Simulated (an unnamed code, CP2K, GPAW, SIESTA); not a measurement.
CsGeBr₃ (P1, 5 atoms in the cell) computed with different codes at matched settings

Band-structure calculation.

```
CsGeBr3
1.0
    5.53333     0.00000     0.00000
    0.00000     5.53333     0.00000
    0.00000     0.00000     5.53333
Cs Ge Br
1 1 3
Direct
  0.00177   0.00335   0.99887
  0.50376   0.48010   0.51087
  0.51306   0.52148   0.99795
  0.00450   0.51031   0.49196
  0.47691   0.98476   0.50035
```

Shared settings, as the unnamed code writes them: kpoints.mp_grid.grid = 3 3 3; scf.occupations.method = fermi_dirac; scf.occupations.width = 0.01 eV. Potentials and cutoffs stand in the table.

| code | model | gap along the path (eV) | smallest direct gap (eV) | cutoff |
|---|---|---|---|---|
| SIESTA | GGA PBEsol, numerical atomic orbitals DZP, PseudoDojo PBEsol standard norm-conserving potentials (rewritten from UPF to PSML) | 0.81 | 0.82 | grid 300 Ry |
| unnamed code | PBEsol, PAW files made with PBE | 0.84 | 0.85 | 420 eV |
| CP2K | PBEsol, GPW, DZVP-MOLOPT-SR-GTH basis, GTH-PBE potentials (GTH_POTENTIALS) | 0.88 | 0.89 | grid 500 Ry |
| GPAW | PBEsol, GPAW PAW datasets PBEsol (made by gpaw-setup) | 0.83 | 0.84 | 550 eV |

The spread over the programs that give each value: gap along the path within 0.07 eV; smallest direct gap within 0.07 eV.

SIESTA and CP2K use small atom-centred bases, whose incompleteness enters pressures, forces and empty levels differently from a plane-wave cutoff.

The starting cell comes from a database of computed structures (which also holds hypothetical and non-ambient phases and stackings), without a prior relaxation at this level. Its atoms were displaced at random from the sites of space group no. 221.

Left out of this page: Quantum ESPRESSO (not drawn, or without a comparable value).

Keys are those of the unnamed code.
